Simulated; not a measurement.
Input:

End structure of the (10-11) surface of wurtzite ZnO in its 1x1 cell (cut with top plane Zn, bottom plane Zn), relaxed from an ideal cut (the real face may reconstruct), with unlike faces, outermost plane spacing 1.14 Å in the ideal cut, from a spin-polarised start (in the relaxation 1 O–Zn bonds formed; 1 O–Zn bonds broke):

```
CELL_PARAMETERS angstrom
      3.27949     0.00000     0.00000
     -1.63974     6.00754     0.00000
      0.00000     0.00000    28.50000
ATOMIC_POSITIONS crystal
  Zn 0.46513 0.93080 0.30000
  O  0.88947 0.77943 0.30582
  O  0.61352 0.22678 0.32363
  Zn 0.13629 0.27238 0.35578
  Zn 0.86054 0.72132 0.37326
  O  0.27839 0.55687 0.39453
  O  0.00744 0.01500 0.41075
  Zn 0.51655 0.03322 0.44627
  Zn 0.24376 0.48770 0.46061
  O  0.66490 0.32986 0.48423
  O  0.39106 0.78207 0.49769
  Zn 0.90064 0.80123 0.53241
  Zn 0.63900 0.27786 0.55125
  O  0.05211 0.10407 0.56908
  O  0.78641 0.57271 0.59322
  Zn 0.27136 0.54253 0.63397
  Zn 0.96612 0.93207 0.62556
  O  0.43789 0.87561 0.66099
  O  0.16351 0.32687 0.68524
  Zn 0.58819 0.17618 0.68953
```

Model: 20-atom slab, O10Zn10, 12.1 Å thick at the start, 8x4x1 mesh, Fermi-Dirac 0.025 eV, dipole correction, all atoms relaxed; no symmetry held; spin-polarised from one start with parallel moments (other orders not tried), no spin-orbit, no U. Its gap by band count is narrow, 0.05 eV on this mesh, and the smearing reaches across it. The starting moment vanished.

Problem. Predict the surface energy (mean of two unlike faces) from the program with PBE.

Solution. 1.39 J/m^2
